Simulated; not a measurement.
Adsorption energy and surface dipole of O2 on the 1x1 (10-10) surface of wurtzite GaN (cut with top plane Ga + N), one in a 2x1 cell, started at the site 'hollow Ga-Ga-N-N', worked from the runs' numbers; total energies count from the potentials' own zero.

Host crystal: wurtzite GaN, with a band gap (PBE, scalar-relativistic without spin-orbit coupling).

These are PBE with D3(BJ) dispersion (plane waves to 420 eV, PAW) values and carry that method's errors.

Model: 34-atom slab, 9.3 Å thick at the start under the adsorbate (thin: gaps and levels are the slab's own), 3x4x1 mesh, Fermi-Dirac 0.01 eV, dipole correction, 16 atoms held, the rest relaxed; no symmetry held; spin-polarised from one start with parallel moments (other orders not tried), ending with about 2.0 μB a cell, a value that depends on the mesh; orders that need a larger cell were not tried, no spin-orbit, no U. The slab shows no gap over 0.04 eV on its mesh. At the end it is bonded to 2 Ga. In D3-corrected PBE it is, or lies within 0.03 eV of, the lowest of the starts that converged.

```csv
quantity,value
slab with the adsorbate,-67816.922 eV
"clean slab, same cell and mesh",-66686.574 eV
"reference, O2(g)",-1129.944 eV
area of the cell,33.75 Å²
change of the step from the bottom to the top vacuum level,0.865 eV
```

What is the adsorption energy against this reference?

E(slab + adsorbate) − E(slab) − E(reference) = -0.40 eV, so in this state the adsorbate is more stable than in the reference, at a coverage of 2.96 a nm².

What dipole does adsorption add to the slab along the outward normal (Helmholtz relation, ε₀ = 0.005526 e/(V·Å))?

p = −ε₀·A·ΔV = -0.161 e·Å = -0.78 D; its negative end points to the vacuum, which raises the vacuum level.
